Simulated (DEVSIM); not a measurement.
Structure: Pt/ZrO2/n-GaSb capacitor, at 300 K.

| layer (left to right) | material | thickness (nm) | Nd (cm⁻³) |
|---|---|---|---|
| 1 | ZrO2 | 3.20 | - |
| 2 | GaSb | 2300 | 6.7e16 |

Metal gate on the left, work function 5.6 eV. Fixed charge at the semiconductor interface -9.41e12 cm⁻² (in units of +e); no interface traps.

This is a model device: material constants are rounded textbook-type values typed into the input, and sizes, dopings and lifetimes were drawn at random. Values at 300 K.

```csv
parameter,ZrO2,GaSb
gap (eV),5.7,0.726
affinity (eV),2.6,4.06
permittivity,25,15.7
Nc (cm⁻³),-,2.1e17
Nv (cm⁻³),-,1.8e19
```

Model (solved in DEVSIM): 1D Poisson equation in equilibrium, Boltzmann statistics, complete ionisation; no quantum confinement or tunnelling. Metal contacts follow the ideal Schottky-Mott rule: no Fermi-level pinning, no interface dipoles.

Question: Give the band bending (positive: bands bend down) and minority sheet density.

Answer: 
| Vg (V) | ψs (V) | minority carriers (cm⁻²) |
|---|---|---|
| 1 | -0.678 | 1.3e12 |
| 1.15 | -0.560 | 2.6e10 |
| 1.3 | -0.413 | 1.1e8 |
| 1.45 | -0.267 | < 1e8 |
| 1.6 | -0.121 | < 1e8 |
| 1.75 | 0.019 | < 1e8 |
